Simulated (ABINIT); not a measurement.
Troubleshooting ABINIT: a failed run on VW (Cmmm, 2 atoms in the cell). The aim is a self-consistent single point with DFT, LDA (PW92), plane waves, PAW (JTH v2.0 LDA PAW).

Cell that was meant: a = 2.6756 Å, b = 2.6756 Å, c = 4.2261 Å, α = 90.00°, β = 90.00°, γ = 110.31°.

Part of the input:

```
nshiftk 1
shiftk 0 0 0
nstep 60
prtwf 0
prtden 0
prtvol 1
```

The program printed (abridged):

```
 Slater exchange
 P. A. M. Dirac, Math. Proc. Cambridge Philos. Soc. 26, 376 (1930)
 F. Bloch, Z. Phys. 57, 545 (1929)
 Perdew & Wang
 J. P. Perdew and Y. Wang, Phys. Rev. B 45, 13244 (1992)

--- !ERROR
src_file: m_chkinp.F90
src_line: 4101
mpi_rank: 0
message: |
    For the SCF case, one and only one of the input tolerance criteria
    toldff, tolrff, toldfe or tolvrs must differ from zero, while they are
    toldff=  0.000000E+00, tolrff=  0.000000E+00, toldfe=  0.000000E+00
    and tolvrs=  0.000000E+00 for idtset: 1
    Action: change your input file and resubmit the job.
...

--- !ERROR
src_file: m_chkinp.F90
src_line: 4218
mpi_rank: 0
message: |
    Checking consistency of input data against itself gave 1 inconsistency.
    The details of the problem can be found above (or in output or log file).
    In parallel, the details might not even be printed there. Then, try running in sequential to see the details.
...

 abinit_abort: decision taken to exit. Check above messages for more info
Abort(13) on node 0 (rank 0 in comm 0): application called MPI_Abort(MPI_COMM_WORLD, 13) - process 0

--- !ERROR
src_file: m_chkinp.F90
src_line: 4101
mpi_rank: 0
message: |
    For the SCF case, one and only one of the input tolerance criteria
    toldff, tolrff, toldfe or tolvrs must differ from zero, while they are
    toldff=  0.000000E+00, tolrff=  0.000000E+00, toldfe=  0.000000E+00
    and tolvrs=  0.000000E+00 for idtset: 1
    Action: change your input file and resubmit the job.
...

--- !ERROR
src_file: m_chkinp.F90
src_line: 4218
mpi_rank: 0
message: |
    Checking consistency of input data against itself gave 1 inconsistency.
    The details of the problem can be found above (or in output or log file).
    In parallel, the details might not even be printed there. Then, try running in sequential to see the details.
...
```

**Question.** From the messages shown, name the fault and mend the input.

**Answer.** The fault is no stopping criterion. The self-consistent loop needs one tolerance to decide when to stop. To fix it, give one tolerance. The program stopped before any SCF iteration.

The sound input it was made from differs as follows (other fixes are possible):
```diff
+tolvrs 1.0e-10
```

With that input, the run converged in 22 iterations: free energy E − TS -3850.71 eV; Fermi level (on the code's own zero) 10.05 eV; pressure -2.87 GPa (DFT, LDA (PW92), plane waves, PAW (JTH v2.0 LDA PAW)).

On the sound input: the starting cell comes from a database of computed structures (which also holds hypothetical and non-ambient phases and stackings), without a prior relaxation at this level. Its lattice was rescaled by a random factor within 2.5 % of one. Spin polarisation is off.
